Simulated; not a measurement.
InF3 (R-3c, No. 167; cell taken from a computed entry), treated with PBE-D4 (plane waves, PAW).

Run with plane-wave cutoff 500 eV, scalar-relativistic PAW data made under PBE.

Computed at the level's own relaxed cell.

### Question
What does this level give for the equilibrium volume per atom, lattice parameter a and lattice parameter c?

### Answer

- equilibrium volume per atom = 15.00 Å³/atom
- lattice parameter a = 5.312 Å
- lattice parameter c = 14.735 Å

Note: the relaxation could not lower the start's symmetry, so the cell can be a saddle point above a distorted one.

Spin–orbit coupling is not included.

The computed numbers hold no vibrational or temperature effects.

It cost around 4 core-minutes (rough) of CPU time.
